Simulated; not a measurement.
The reference is Ge in the diamond structure (space group Fd-3m, No. 227; a = 5.675 Å). Axes: x, y, z lie along the cube axes.

Method: r2SCAN (PAW; 500 eV plane waves; no spin-orbit coupling).

Base values:

| Property | Result |
|---|---|
| Valley order | Γ 0.36 eV; L along ⟨111⟩ 0.43 eV; a point along ⟨100⟩, about 0.9 Å⁻¹ from Γ 0.79 eV |

Modification: compressive biaxial strain of 2.08 % in the plane normal to [111], as in epitaxy on a mismatched substrate; the out-of-plane cell vector and the atoms relax.

Problem. Estimate the effect on the out-of-plane strain.

Solution. The out-of-plane strain amounts to +0.73 %.

Problem. How does this affect the valley order?

Solution. The valley order (the lowest conduction-band minima on the path, energy above the VBM, named in the base's zone) changes from Γ 0.36 eV; L along ⟨111⟩ 0.43 eV; a point along ⟨100⟩, about 0.9 Å⁻¹ from Γ 0.79 eV to L along [1-1-1] 0.35 eV; Γ 0.54 eV; a point along [010], about 0.9 Å⁻¹ from Γ 0.63 eV; L along [111] 0.79 eV.

The levels and masses belong to the bands next to the band gap. Stability against distortions was not tested.
